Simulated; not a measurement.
Unnamed-code run on the (100) slab of ZnS (cut from a parent of space group no. 186; 12 atoms in the cell): self-consistent single point.

Method: PBEsol, default PAW files made with PBE (plane waves; the unnamed code).

The change in words: vacuum of 6 angstrom (first run: 14 Å). Reference geometry:
```yaml
crystal:
  lattice:
    - [3.80090, 0.00000, 0.00000]
    - [0.00000, 6.22870, 0.00000]
    - [0.00000, 0.00000, 21.68061]
  atoms:
    - { symbol: Zn, position: [0.25000, 0.00000, 0.32287] }
    - { symbol: Zn, position: [0.75000, 0.50000, 0.37348] }
    - { symbol: S, position: [0.25000, 0.37500, 0.32287] }
    - { symbol: S, position: [0.75000, 0.87500, 0.37348] }
    - { symbol: Zn, position: [0.75000, 0.00000, 0.47470] }
    - { symbol: Zn, position: [0.25000, 0.50000, 0.52530] }
    - { symbol: S, position: [0.75000, 0.37500, 0.47470] }
    - { symbol: S, position: [0.25000, 0.87500, 0.52530] }
    - { symbol: Zn, position: [0.25000, 0.00000, 0.62652] }
    - { symbol: Zn, position: [0.75000, 0.50000, 0.67713] }
    - { symbol: S, position: [0.25000, 0.37500, 0.62652] }
    - { symbol: S, position: [0.75000, 0.87500, 0.67713] }
```

Reference input (self-consistent single point, DFT, PBEsol, plane waves, default PAW files made with PBE): basis.ecutwfc = 420 eV; kpoints.mp_grid.grid = 5 3 1; hamiltonian.xc = pbesol; hamiltonian.pseudopotentials = {kind: paw} (the program's default PAW files); scf.occupations.method = fermi_dirac; scf.occupations.width = 0.02 eV. This run's input differs from it in these lines:

Unnamed-code input:
```diff
@@ -5,16 +5,16 @@
     - [0.000000, 6.228700, 0.000000]
-    - [0.000000, 0.000000, 21.680613]
+    - [0.000000, 0.000000, 13.680617]
   atoms:
-    - { symbol: Zn, position_ang: [0.950225, 6.228700, 6.999998] }
-    - { symbol: Zn, position_ang: [2.850675, 3.114350, 8.097210] }
-    - { symbol: S, position_ang: [0.950225, 2.335762, 6.999998] }
-    - { symbol: S, position_ang: [2.850675, 5.450112, 8.097210] }
-    - { symbol: Zn, position_ang: [2.850675, 6.228700, 10.291700] }
-    - { symbol: Zn, position_ang: [0.950225, 3.114350, 11.388913] }
-    - { symbol: S, position_ang: [2.850675, 2.335762, 10.291700] }
-    - { symbol: S, position_ang: [0.950225, 5.450112, 11.388913] }
-    - { symbol: Zn, position_ang: [0.950225, 6.228700, 13.583403] }
-    - { symbol: Zn, position_ang: [2.850675, 3.114350, 14.680615] }
-    - { symbol: S, position_ang: [0.950225, 2.335762, 13.583403] }
-    - { symbol: S, position_ang: [2.850675, 5.450112, 14.680615] }
+    - { symbol: Zn, position_ang: [0.950225, 6.228700, 2.999995] }
+    - { symbol: Zn, position_ang: [2.850675, 3.114350, 4.097208] }
+    - { symbol: S, position_ang: [0.950225, 2.335762, 2.999995] }
+    - { symbol: S, position_ang: [2.850675, 5.450112, 4.097208] }
+    - { symbol: Zn, position_ang: [2.850675, 6.228700, 6.291702] }
+    - { symbol: Zn, position_ang: [0.950225, 3.114350, 7.388915] }
+    - { symbol: S, position_ang: [2.850675, 2.335762, 6.291702] }
+    - { symbol: S, position_ang: [0.950225, 5.450112, 7.388915] }
+    - { symbol: Zn, position_ang: [0.950225, 6.228700, 9.583409] }
+    - { symbol: Zn, position_ang: [2.850675, 3.114350, 10.680622] }
+    - { symbol: S, position_ang: [0.950225, 2.335762, 9.583409] }
+    - { symbol: S, position_ang: [2.850675, 5.450112, 10.680622] }
 basis:
```

The program printed (abridged):

```
SCF iter   1: F=—  HF=-25002.095825 eV  |F-HF|=—  |Δ(HF+E_count)|=         —  Δρ=4.21e-3  dr2=7.18e-2  ethr=1.77e-3  ⟨swp⟩=8.3  Hψ=1857  notcnv=0  defer=3
all-band conjugate gradients solve this SCF's bands
preconditioner: auto → Resta (q_TF=auto, 2.272 Å⁻¹)
SCF iter   2: F=—  HF=-25002.077604 eV  |F-HF|=—  |Δ(HF+E_count)|=   1.82e-2  Δρ=1.50e-3  dr2=1.21e-2  ethr=6.65e-5  ⟨swp⟩=2.5  Hψ=725  notcnv=0  defer=28
   [... lines left out ...]
SCF iter   7: F=—  HF=-25002.075247 eV  |F-HF|=—  |Δ(HF+E_count)|=   5.76e-7  Δρ=2.75e-5  dr2=2.81e-6  ethr=1.06e-8  ⟨swp⟩=2.0  Hψ=656  notcnv=0  defer=28
SCF iter   8: F=—  HF=-25002.075248 eV  |F-HF|=—  |Δ(HF+E_count)|=   1.25e-6  Δρ=6.33e-6  dr2=4.44e-7  ethr=2.60e-9  ⟨swp⟩=2.0  Hψ=652  notcnv=0  defer=28
SCF iter   9: F=—  HF=-25002.075248 eV  |F-HF|=—  |Δ(HF+E_count)|=   3.45e-7  Δρ=4.37e-6  dr2=1.08e-7  ethr=9.26e-11  ⟨swp⟩=13.7  Hψ=2020  notcnv=0
SCF iter  10: F=-25002.075248 eV  HF=-25002.075248 eV  |F-HF|=5.78e-8  |Δ(HF+E_count)|=   3.25e-8  Δρ=3.84e-6  dr2=3.73e-8  ethr=9.26e-11  ⟨swp⟩=5.2  Hψ=1580  notcnv=0
SCF 1 converged in 10 iterations: F = -25002.075248 eV  dr2 = 3.73e-8
Free energy (F): -25002.075248 eV
Internal energy: -25002.075248 eV  (E = F + TS)
E sigma→0 (E₀):  -25002.075248 eV
Fermi energy:    3.528729 eV
--- Forces (eV/Å), atoms counted from 1 ---
  atom   1  Zn     0.00000000     1.10790672     1.31237045
  atom   2  Zn     0.00000000    -0.53897079    -0.35944490
  atom   3  S      0.00000000    -0.35948284    -0.28789629
  atom   4  S      0.00000000    -0.34182706    -0.88768072
  atom   5  Zn    -0.00000000     0.14506077     0.26055235
  atom   6  Zn    -0.00000000     0.14506077    -0.26055235
  atom   7  S      0.00000000    -0.01269191     0.38364501
  atom   8  S      0.00000000    -0.01269191    -0.38364501
  atom   9  Zn     0.00000000    -0.53897079     0.35944490
   [... lines left out ...]
  atom  12  S      0.00000000    -0.35948284     0.28789629
--- Stress (GPa, compression-positive) ---
       -1.580780       0.000000      -0.000000
        0.000000      -2.862851      -0.000000
       -0.000000      -0.000000      -0.965012
  P = ⅓ Tr σ = -1.8029 GPa (-18.029 kbar)
  The stress holds the Pulay correction. Without it, at fixed plane waves, as pw.x and ABINIT print it: P = -1.8455 GPa
```

The run converged in 10 iterations. Against the reference run the free energy drops by 1.2 meV/atom, the largest force goes from 1.731 to 1.717 eV/Å and the gap on the mesh goes from 1.308 to 1.254 eV.

The starting cell has typed, rounded lattice constants, without a prior relaxation at this level. The slab is cut from that crystal, and its faces are unrelaxed. Its lattice was rescaled by up to half a per cent. Spin polarisation is off, though cut faces can carry moments; a gap of a slab can lie between surface states. Forces in this geometry exceed 1 eV/Å.
